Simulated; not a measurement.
Take GaSe in the beta-GaS type structure (space group P6_3/mmc, No. 194; a = 3.7048 Å, c = 15.5083 Å) as the base.

Method: PBEsol-D3(BJ) (PAW; 420 eV plane waves; spin-orbit coupling left out).

One change was made to it. Results:

```csv
quantity,base,after
band gap,0.82 eV,1.35 eV
density,5.36 g/cm³,4.96 g/cm³
gap between layers,–,3.62 Å
energy relative to the base (σ→0),0 meV/atom,+27 meV/atom
"gap character (in this cell's own zone, which can be folded)",–,"indirect, H–A (87 % along) → A"
```

### Question
What was done to the base?
A. two layers a cell, second shifted by (a₁+a₂)/3, start P-6m2
B. one layer a cell, next layer shifted by [0, 0], start P-6m2
C. two layers a cell, second turned by 180° and shifted by 2(a₁+a₂)/3, start P6_3/mmc
D. two layers a cell, second turned by 180° and shifted by [0, 0], start P6_3/mmc

### Answer
B, one layer a cell, next layer shifted by [0, 0], start P-6m2. For comparison, the band gap in the other runs: two layers a cell, second turned by 180° and shifted by [0, 0], start P6_3/mmc gives 0.82 eV; two layers a cell, second shifted by (a₁+a₂)/3, start P-6m2 gives 0.81 eV; two layers a cell, second turned by 180° and shifted by 2(a₁+a₂)/3, start P6_3/mmc gives 0.72 eV.

No symmetry-breaking start was tried, so stability is untested. Labels are those of the standard path for the cell's own space group.
